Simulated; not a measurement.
The starting structures come from a database of crystals and need not be the phases stable at ambient conditions.

 Where the default PAW files enter, the runs use the earlier of the program's two default sets.

**Evanescent states of BaS (Fm-3m, rock salt, not sure to be the ambient phase, 2 atoms a cell, 33.6 Å³ an atom) along the normal of (111)**

These are r2SCAN (plane waves, PAW) values and carry that method's errors.

The gap is the functional's own, uncorrected, and κ follows it; spin-orbit coupling is left out.

Energies count from the valence-band top; κ is the least over a 12×12 mesh across the current.

```tsv
E (eV)	κ (1/Å)	where
0.07	0.082	Γ
0.20	0.139	Γ
0.33	0.174	Γ
0.46	0.200	Γ
0.58	0.221	Γ
0.71	[?]	Γ
0.84	[?]	Γ
0.97	[?]	Γ
1.10	[?]	Γ
1.24	[?]	Γ
1.36	[?]	Γ
1.50	[?]	Γ
1.62	[?]	Γ
1.75	[?]	off Γ
1.89	[?]	off Γ
2.02	0.244	off Γ
2.15	0.219	off Γ
2.27	0.187	off Γ
2.40	0.147	off Γ
2.54	0.084	off Γ
```

**Question.** Complete the blanks.

**Answer.** 
- 0.71, κ (1/Å): 0.238
- 0.84, κ (1/Å): 0.252
- 0.97, κ (1/Å): 0.263
- 1.10, κ (1/Å): 0.272
- 1.24, κ (1/Å): 0.280
- 1.36, κ (1/Å): 0.285
- 1.50, κ (1/Å): 0.290
- 1.62, κ (1/Å): 0.293
- 1.75, κ (1/Å): 0.281
- 1.89, κ (1/Å): 0.264
